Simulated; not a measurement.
Take AlRu in the CsCl type structure (space group Pm-3m, No. 221; a = 2.976 Å) as the base.

Structures relaxed with PBEsol, scalar-relativistic without spin-orbit coupling.

Base:

Simulated powder pattern, Cu Kα1, λ = 1.54056 Å (kinematic, ideal powder, no thermal factors, no anomalous dispersion; the 14 strongest lines at most, above 2 %, up to 2θ = 90°):

```csv
2θ (°),I/Imax (%),hkl
30.00,47,(100)
42.94,100,(110)
53.26,12,(111)
62.34,16,(200)
70.72,15,(210)
78.68,32,(211)
```

Now apply this change: cell and atoms relaxed at a pressure of 3 GPa.

**Question.** Where do the lines fall after the change?

**Answer.** 
Simulated powder pattern, Cu Kα1, λ = 1.54056 Å (kinematic, ideal powder, no thermal factors, no anomalous dispersion; the 14 strongest lines at most, above 2 %, up to 2θ = 90°):

```csv
2θ (°),I/Imax (%),hkl
30.13,47,(100)
43.14,100,(110)
53.52,12,(111)
62.65,16,(200)
71.08,15,(210)
79.10,32,(211)
```

The indices refer to the base's conventional cell; one index is shown for lines that coincide.

Load acts through the strain it causes; cell and atoms are relaxed under it. Stability against distortions was not tested. The final runs are not spin-polarised.
